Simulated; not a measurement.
**ZnF2: energy against strain**

ZnF2 (rutile, P4_2/mnm, 12.197 Å³/atom at rest, c along z) under a strain ε along c (axis z), the other axes held. PBE in a plane-wave DFT program (PAW, default set), 420 eV, 7×7×10 Γ-centred mesh, Fermi-Dirac smearing 0.05 eV; ions are relaxed within the symmetry of each cell.

Here s stands for strain and y for E less E0.

```
strain (%)  E less E0 (meV/atom)
----------  --------------------
-1.20                       1.04
-0.60                       0.28
0.00                        0.00
0.60                        0.23
1.20                        0.96
3.00                           ?
```

Taking a parabola for y over the 5 complete rows: Least squares gives y = 0.003 - 0.0350·s + 0.6925·s². Residuals (row less fit): -0.002, 0.007, -0.003, -0.001, 0.002; standard error 0.006 (degrees of freedom: 2). Twice the quadratic coefficient over the volume, 2 × 0.6925 meV × 10⁴ × 0.1602 / 12.197 Å³, is the elastic constant C33 = 182 ± 1.1 GPa.

Predict the withheld y at s = 3.00 from the fit, and compare with the calculation.

y = 0.003 - 0.0350 × 3.0 + 0.6925 × 3.0² = 6.130 meV/atom. The calculation gives 5.84 meV/atom, 0.290 meV/atom below the prediction (5.0 % of the range of y in the table). The row lies outside the fitted rows, so this is an extrapolation. The fitted rows scatter only by rounding.

One order more, fitted to all 11 runs of the series, follows each within 0.02, so the miss is the next term of a smooth law. Rows are the converged runs of the series near zero and its far end; series whose fitted rows scatter by over a few per cent of the range, as at a crossing or softening among them, aren't shown in this form. Most that stay on the fit to the last digits aren't either.
